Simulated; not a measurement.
# ZnGeP2: response to strain

Start from ZnGeP₂ in the chalcopyrite structure (space group I-42d, No. 122; a = 5.374 Å, c = 10.625 Å). Axes: x, y, z lie along a, b, c of the conventional cell.

Strains are applied to the cell and any free atomic positions relax; under biaxial strain the out-of-plane vector relaxes too.

Method: LDA (PAW, scalar-relativistic without spin-orbit coupling).

Notes on the quantities. energy relative to the base: free energy F.

| biaxial strain, plane normal [001], relaxed out of plane (%) | energy relative to the base (meV/atom) |
|---|---|
| 0 | 0.0 |
| 0.75 | ? |
| 1.5 | 3.7 |
| 2.25 | 8.2 |
| 3 | 14.3 |

Question: Fit ΔE = Aε² + Bε³ (ε in %) to the rows shown and predict the withheld row.

Answer: Least squares on the printed values gives A = 1.71 and B = -0.039 meV/atom (largest residual 0.0 meV/atom); this predicts 0.9 meV/atom, and the run gives 0.9 meV/atom, in agreement.

No phonon test of stability was made.
